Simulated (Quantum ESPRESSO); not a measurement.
## Relaxation of the atoms of a (101) slab of AlB2 (cut from a parent of space group no. 191; 12 atoms in the cell) at several settings

```
CELL_PARAMETERS angstrom
      2.94204     0.00000     0.00000
      1.47102     4.09726     0.00000
      0.00000     0.00000    17.77710
ATOMIC_POSITIONS crystal
  Al 0.82045 0.75958 0.37636
  Al 0.51380 0.37288 0.49049
  Al 0.20715 0.98618 0.60462
  Al 0.90050 0.59948 0.71874
  B  0.40933 0.58183 0.28126
  B  0.53823 0.32403 0.35734
  B  0.10268 0.19513 0.39538
  B  0.23158 0.93733 0.47147
  B  0.79602 0.80843 0.50951
  B  0.92492 0.55063 0.58559
  B  0.48938 0.42173 0.62363
  B  0.61827 0.16393 0.69971
```

Base: Quantum ESPRESSO with revPBE, GBRV 1.5 ultrasoft (PBE) pseudopotentials. Its settings: ecutwfc = 40 Ry; ecutrho = 200 Ry; occupations = smearing; smearing = cold; degauss = 0.0073499 Ry; input_dft = revpbe; mixing_mode = local-TF; potentials = {Al: al_pbe_v1.uspp.F.UPF, B: b_pbe_v1.4.uspp.F.UPF}; K_POINTS = automatic 8 8 1 0 0 0; conv_thr = 1e-10 Ry; mixing_beta = 0.2.

Each line gives the change from the base single point and the result:

- atoms moved at random; calculation: scf → relax; tprnfor: true → default; tstress: true → default; conv_thr: 1e-10 Ry → 7.3e-05 Ry; forc_conv_thr: default → 0.0012 Ry/bohr: largest force (vector length) 0.024 eV/Å; relaxation steps 30; free energy against the base single point -74.0 meV/atom.
- atoms moved at random; calculation: scf → relax; tprnfor: true → default; tstress: true → default; forc_conv_thr: default → 0.0039 Ry/bohr: largest force (vector length) 0.065 eV/Å; relaxation steps 25; free energy against the base single point -73.9 meV/atom.

The starting cell comes from a database of computed structures (which also holds hypothetical and non-ambient phases and stackings), without a prior relaxation at this level. The slab is cut from that crystal, and its faces are unrelaxed in the base run only. In the relaxation with conv_thr = 7.3e-05 Ry, the code warned that the SCF correction was large compared to the forces, so its largest force is uncertain. In all runs, the slab has the same fixed lattice, which was rescaled in the plane by a random factor within 2.5 % of one. Spin polarisation is off, though cut faces can carry moments; the slab shows no gap. The two faces of this cut differ, and no dipole correction was used. In the base run, forces exceed 1 eV/Å. In both relaxations, the first aluminium atom listed, which starts beneath the boron-ended face, moves far outwards (from z = 0.376 to 0.290 in crystal coordinates), so the energy gain includes a rebuilding of that face and not only small shifts of the atoms.

Left out of this page: 1 run of the series stopped by limits of time or memory.
